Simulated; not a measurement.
```yaml
crystal:
  lattice:
    - [2.48856, 0.00000, 0.00000]
    - [-1.24428, 2.15516, 0.00000]
    - [0.00000, 0.00000, 16.31039]
  atoms:
    - { symbol: Ni, position: [0.00000, 0.00000, 0.00000], spin: 0.7 }
    - { symbol: Ni, position: [0.66667, 0.33333, 0.12493], spin: 0.7 }
    - { symbol: Ni, position: [0.33333, 0.66667, 0.24966], spin: 0.7 }
    - { symbol: Ni, position: [0.66667, 0.33333, 0.37492], spin: 0.7 }
    - { symbol: Ni, position: [0.33333, 0.66667, 0.50000], spin: 0.7 }
    - { symbol: Ni, position: [0.66667, 0.33333, 0.62508], spin: 0.7 }
    - { symbol: Ni, position: [0.33333, 0.66667, 0.75034], spin: 0.7 }
    - { symbol: Ni, position: [0.66667, 0.33333, 0.87507], spin: 0.7 }
```

All values below come from PBE (plane waves to 420 eV, PAW). No spin–orbit coupling. Its k-point mesh 27×27×6, Fermi–Dirac width 0.1 eV.

Question: Which polytype is this, and how does it compare with the cubic form?

Answer: Ni 8H (hchhhhhc), stacking ACBCBCBC, hexagonality 75 %, space group P-6m2 (a stacking that need not occur in nature; started ferromagnetic); +19 meV/atom against 3C, layer spacing over a = 0.8193 (ideal 0.8165).
